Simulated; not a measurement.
**PBE against PBEsol: NiO, Ni → Mn**

The reference is NiO in the rock salt structure (space group Fm-3m, No. 225; a = 4.217 Å; ferromagnetic).

(Cell as relaxed with PBE.)

Levels (PAW, earlier PAW set): PBE (420 eV, no spin-orbit coupling); PBEsol (420 eV, no spin-orbit coupling).

Each level relaxes its own structure.

| base | PBE | PBEsol |
|---|---|---|
| volume per atom | 9.38 Å³ | 8.72 Å³ |
| lattice parameter a | 4.217 Å | 4.117 Å |
| band gap | zero | zero |
| largest site moment | 1.46 μB | 1.04 μB |

It is then changed as follows: Mn takes the place of Ni on all its sites, then cell and atoms are relaxed.

```json
[
 {"quantity": "shortest interatomic distance", "PBE": "2.221 Å", "PBEsol": "(withheld)"},
 {"quantity": "magnetic state", "PBE": "ferromagnetic", "PBEsol": "(withheld)"},
 {"quantity": "largest site moment", "PBE": "4.04 μB", "PBEsol": "(withheld)"}
]
```

**Question.** Given the PBE results, estimate those of PBEsol.

**Answer.** 
- shortest interatomic distance, PBEsol: 2.169 Å
- magnetic state, PBEsol: ferromagnetic
- largest site moment, PBEsol: 3.81 μB

PBE's shortest interatomic distance lies 0.052 Å above PBEsol's (2.4 %); PBE's largest site moment lies 0.23 μB above PBEsol's; the two agree on the magnetic state. Neither level is exact; PBEsol is the comparison here, not a measurement.

No phonon test of stability was made. No Hubbard U is applied and the magnetic state is the run's own (MnO ferromagnetic; NiO ferromagnetic); small cells can't hold the antiferromagnetic order that many such compounds have, so gaps and moments can be off. In its common phase, real MnO is an antiferromagnetic insulator at low temperature. In its common phase, real NiO is an antiferromagnetic insulator at low temperature.
